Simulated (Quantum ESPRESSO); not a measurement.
Output of a Quantum ESPRESSO run (abridged):

```
     G-vector sticks info
     --------------------
     sticks:   dense  smooth     PW     G-vecs:    dense   smooth      PW
     Sum        2789    1389    449                91177    32195    5873

     bravais-lattice index     =            7
     lattice parameter (alat)  =       8.4074  a.u.
     unit-cell volume          =     675.0560 (a.u.)^3
     number of atoms/cell      =            5
     number of atomic types    =            3
     number of electrons       =        68.00
     number of Kohn-Sham states=           41
     kinetic-energy cutoff     =      50.0000  Ry
     charge density cutoff     =     400.0000  Ry
     scf convergence threshold =      1.0E-10
     mixing beta               =       0.7000
     number of iterations used =            8  plain     mixing
     Exchange-correlation= SLA  PW   PSX  PSC
                           (   1   4  10   8   0   0   0)

     crystal axes: (cart. coord. in units of alat)
               a(1) = (   0.500000  -0.500000   1.135935 )
               a(2) = (   0.500000   0.500000   1.135935 )
               a(3) = (  -0.500000  -0.500000   1.135935 )

     reciprocal axes: (cart. coord. in units 2 pi/alat)
               b(1) = (  1.000000 -1.000000  0.000000 )
               b(2) = (  0.000000  1.000000  0.440166 )
               b(3) = ( -1.000000  0.000000  0.440166 )

     ./la_pbesol_v1.uspp.F.UPF
     Pseudo is Ultrasoft + core correction, Zval = 11.0
     Using radial grid of  995 points,  8 beta functions with:
     Q(r) pseudized with  8 coefficients,  rinner =    1.700   1.700   1.700
                                                       1.700   1.700   1.700
                                                       1.700

     ./ge_pbesol_v1.4.uspp.F.UPF
     Pseudo is Ultrasoft + core correction, Zval = 14.0
     Using radial grid of  873 points,  6 beta functions with:
     Q(r) pseudized with  8 coefficients,  rinner =    1.400   1.400   1.400
                                                       1.400   1.400

     ./ir_pbesol_v1.2.uspp.F.UPF
     Pseudo is Ultrasoft + core correction, Zval = 15.0
     Using radial grid of  983 points,  7 beta functions with:
     Q(r) pseudized with  8 coefficients,  rinner =    1.400   1.400   1.400
                                                       1.400   1.400

     atomic species   valence    mass     pseudopotential
     La               11.00   138.90550     La( 1.00)
     Ge               14.00    72.63000     Ge( 1.00)
     Ir               15.00   192.21700     Ir( 1.00)

      8 Sym. Ops. (no inversion) found

   Cartesian axes

     site n.     atom                  positions (alat units)
         1        La     tau(   1) = (   0.0000000   0.0000000   1.3143455  )
         2        Ge     tau(   2) = (   0.0000000   0.5000000   0.7784111  )
         3        Ge     tau(   3) = (  -0.5000000   0.0000000   0.7784111  )
         4        Ge     tau(   4) = (   0.0000000   0.0000000   0.0011132  )
         5        Ir     tau(   5) = (   0.0000000   0.0000000   0.5424546  )

     number of k points=    30  Fermi-Dirac smearing, width (Ry)=  0.0073
                       cart. coord. in units 2pi/alat
        k(    1) = (   0.0000000   0.0000000   0.0000000), wk =   0.0092593
        k(    2) = (  -0.1666667   0.0000000   0.0733610), wk =   0.0740741
        k(    3) = (  -0.3333333   0.0000000   0.1467219), wk =   0.0740741
   [... 27 lines left out ...]

     Dense  grid:    91177 G-vectors     FFT dimensions: (  72,  72,  72)

     Smooth grid:    32195 G-vectors     FFT dimensions: (  54,  54,  54)

     Initial potential from superposition of free atoms

     starting charge      67.4682, renormalised to      68.0000

     negative rho (up, down):  4.365E-01 0.000E+00

     Self-consistent Calculation

     iteration #  1     ecut=    50.00 Ry     beta= 0.70
     Davidson diagonalization with overlap
     ethr =  1.00E-02,  avg # of iterations =  2.0

     negative rho (up, down):  3.232E-01 0.000E+00

     total energy              =    -922.81355997 Ry
     estimated scf accuracy    <       1.44469918 Ry

     iteration #  2     ecut=    50.00 Ry     beta= 0.70
     Davidson diagonalization with overlap
     ethr =  2.12E-03,  avg # of iterations =  6.5

     negative rho (up, down):  3.567E-01 0.000E+00

     total energy              =    -922.98981504 Ry
     estimated scf accuracy    <       5.86327237 Ry

     iteration #  3     ecut=    50.00 Ry     beta= 0.70
     Davidson diagonalization with overlap
     ethr =  2.12E-03,  avg # of iterations =  3.8

     negative rho (up, down):  3.651E-01 0.000E+00

     total energy              =    -923.67117526 Ry
     estimated scf accuracy    <       0.13520381 Ry

   [... 11 blocks of this kind left out ...]

     iteration # 15     ecut=    50.00 Ry     beta= 0.70
     Davidson diagonalization with overlap
     ethr =  1.53E-12,  avg # of iterations =  3.1

     negative rho (up, down):  3.685E-01 0.000E+00

     total energy              =    -923.70524347 Ry
     estimated scf accuracy    <          2.7E-10 Ry

     iteration # 16     ecut=    50.00 Ry     beta= 0.70
     Davidson diagonalization with overlap
     ethr =  4.01E-13,  avg # of iterations =  4.4

     negative rho (up, down):  3.685E-01 0.000E+00

     End of self-consistent calculation

          k = 0.0000 0.0000 0.0000 (  4061 PWs)   bands (ev):

   -35.1517 -35.1517 -35.1216 -19.0097 -10.8200 -10.8148 -10.7883 -10.7883
   -10.7813 -10.7292 -10.7121 -10.7121 -10.7114 -10.7016 -10.6163 -10.6000
   -10.5860 -10.5677 -10.5677  -2.7999  -2.6416  -2.6416   1.7229   6.3552
     6.3666   8.9402   8.9402   9.8381  10.6226  11.0606  11.1817  12.3580
    12.3580  13.8114  13.8114  15.0563  15.1263  15.8863  15.9493  15.9493
    16.1058

          k =-0.1667 0.0000 0.0734 (  4061 PWs)   bands (ev):

   -35.1521 -35.1517 -35.1215 -19.0071 -10.8182 -10.8082 -10.7879 -10.7867
   -10.7838 -10.7263 -10.7183 -10.7151 -10.7135 -10.7019 -10.6162 -10.5991
   -10.5874 -10.5687 -10.5671  -2.8047  -2.7152  -2.6342   2.0130   5.8649
     6.4119   8.8319   9.0198  10.0040  10.9066  11.1166  11.2611  12.2899
    12.3984  13.0393  13.4600  15.1962  15.4702  15.9034  15.9256  15.9820
    16.1181

   [... 28 blocks of this kind left out ...]

     the Fermi energy is    13.8439 ev

!    total energy              =    -923.70524347 Ry
     estimated scf accuracy    <          4.4E-12 Ry
     smearing contrib. (-TS)   =      -0.00426420 Ry
     internal energy E=F+TS    =    -923.70097927 Ry

     The total energy is F=E-TS. E is the sum of the following terms:
     one-electron contribution =    -425.68897341 Ry
     hartree contribution      =     274.16931992 Ry
     xc contribution           =    -272.23277842 Ry
     ewald contribution        =    -499.94854736 Ry

     convergence has been achieved in  16 iterations

     negative rho (up, down):  3.685E-01 0.000E+00

     Forces acting on atoms (cartesian axes, Ry/au):

     atom    1 type  1   force =     0.00000000    0.00000000    0.00055497
     atom    2 type  2   force =     0.00000000    0.00000000   -0.00202334
     atom    3 type  2   force =     0.00000000   -0.00000000   -0.00202334
     atom    4 type  2   force =    -0.00000000    0.00000000    0.00284841
     atom    5 type  3   force =     0.00000000    0.00000000    0.00064330

     Total force =     0.004126     Total SCF correction =     0.000003

     negative rho (up, down):  3.685E-01 0.000E+00
          total   stress  (Ry/bohr**3)                   (kbar)     P=      -26.35
  -0.00018160   0.00000000  -0.00000000          -26.71        0.00       -0.00
  -0.00000000  -0.00018160   0.00000000           -0.00      -26.71        0.00
  -0.00000000   0.00000000  -0.00017418           -0.00        0.00      -25.62

   JOB DONE.
```

Question: Reconstruct the input of this run.

Answer: Other spellings and defaults could give the same log, and not every line can be read from it. The input that was run (DFT, PBEsol, plane waves, GBRV 1.5 ultrasoft (PBESOL) pseudopotentials):

```fortran
&control
   calculation = 'scf'
   prefix = 'pwscf'
   outdir = './out'
   pseudo_dir = './'
   tprnfor = .true.
   tstress = .true.
/
&system
   ibrav = 7
   celldm(1) = 8.4074066463
   celldm(3) = 2.271870942916
   nat = 5
   ntyp = 3
   ecutwfc = 50
   ecutrho = 400
   occupations = 'smearing'
   smearing = 'fermi-dirac'
   degauss = 0.0073499
/
&electrons
   conv_thr = 1.0d-10
/
ATOMIC_SPECIES
La   138.9055  la_pbesol_v1.uspp.F.UPF
Ge    72.6300  ge_pbesol_v1.4.uspp.F.UPF
Ir   192.2170  ir_pbesol_v1.2.uspp.F.UPF
ATOMIC_POSITIONS crystal
La    0.0000000000    0.5785300000    0.5785300000
Ge   -0.5000000000    0.8426300000    0.3426300000
Ge   -0.5000000000    0.3426300000    0.8426300000
Ge    0.0000000000    0.0004900000    0.0004900000
Ir    0.0000000000    0.2387700000    0.2387700000
K_POINTS automatic
6 6 6  0 0 0
```

The starting cell comes from a database of computed structures (which also holds hypothetical and non-ambient phases and stackings), without a prior relaxation at this level. Its lattice was rescaled by a random factor within 2.5 % of one. Spin polarisation is off.
